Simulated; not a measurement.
# Element substitutions in BAs

Start from BAs in the zinc blende structure (space group F-43m, No. 216; a = 4.8094 Å).

Each row replaces one element on all its sites; cell and atoms are relaxed.

Method: PBE, PAW, cutoff 420 eV, no SOC, earlier PAW set.

```
variant  band gap  volume per atom
-------  --------  ---------------
base      1.21 eV         13.91 Å³
As → Ga      zero         15.09 Å³
As → Au      zero         15.45 Å³
As → P    1.25 eV         11.76 Å³
```

No phonon test of stability was made. As relaxed here, GaB and AuB are hypothetical phases, not in the database extracts checked. The final runs are not spin-polarised.
